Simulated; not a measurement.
Starting structure for Co on the 1x1 (110) surface of bcc Ta, one in a 2x2 cell, started at the site 'bridge Ta-Ta (span 3.3 Å)'.

```yaml
crystal:
  lattice:
    - [5.74873, 0.00000, 0.00000]
    - [-1.91624, 5.41995, 0.00000]
    - [0.00000, 0.00000, 26.50000]
  atoms:
    - { symbol: Ta, position: [0.25000, 0.25000, 0.37115] }
    - { symbol: Ta, position: [0.25000, 0.75000, 0.37115] }
    - { symbol: Ta, position: [0.75000, 0.25000, 0.37115] }
    - { symbol: Ta, position: [0.75000, 0.75000, 0.37115] }
    - { symbol: Ta, position: [0.00000, 0.00000, 0.45545] }
    - { symbol: Ta, position: [0.00000, 0.50000, 0.45545] }
    - { symbol: Ta, position: [0.50000, 0.00000, 0.45545] }
    - { symbol: Ta, position: [0.50000, 0.50000, 0.45545] }
    - { symbol: Ta, position: [0.25000, 0.25000, 0.54455] }
    - { symbol: Ta, position: [0.25000, 0.75000, 0.54455] }
    - { symbol: Ta, position: [0.75000, 0.25000, 0.54455] }
    - { symbol: Ta, position: [0.75000, 0.75000, 0.54455] }
    - { symbol: Ta, position: [0.00000, 0.00000, 0.62885] }
    - { symbol: Ta, position: [0.00000, 0.50000, 0.62885] }
    - { symbol: Ta, position: [0.50000, 0.00000, 0.62885] }
    - { symbol: Ta, position: [0.50000, 0.50000, 0.62885] }
    - { symbol: Co, position: [0.25000, 0.25000, 0.72469] }
```

The numbers are results of PBE (plane waves to 420 eV, PAW), not measurements.

Model: 17-atom slab, 6.8 Å thick at the start under the adsorbate (thin: gaps and levels are the slab's own), 5x5x1 mesh, Fermi-Dirac 0.1 eV, dipole correction, 8 atoms held, the rest relaxed; held to the start's symmetry, so lower structures may exist; spin-polarised, no spin-orbit, no U, no dispersion correction. Held atoms (counted from 1): 1, 2, 3, 4, 5, 6, 7, 8.

### Question
Which atoms move most when this structure relaxes, how far, and what energy is gained?

### Answer
the energy falls by 1.90 eV. The run ends with a moment of 0.0 μB a cell. At the end it is bonded to 4 Ta. In PBE it is, or lies within 0.03 eV of, the lowest of the starts that converged. Moves over a fifth of the largest (Å, atoms counted from 1):

| atom | Δx | Δy | Δz |
|---|---|---|---|
| Co17 | 0.00 | 0.00 | -0.86 |

Path of the relaxation:

```
step  E − E_final (eV)  largest force component (eV/Å)
----  ----------------  ------------------------------
1                1.903                           2.445
2                1.245                           2.573
3                0.674                           2.320
4                0.242                           1.423
5                0.022                           0.595
6                0.003                           0.238
7                0.001                           0.076
8                0.000                           0.006
```
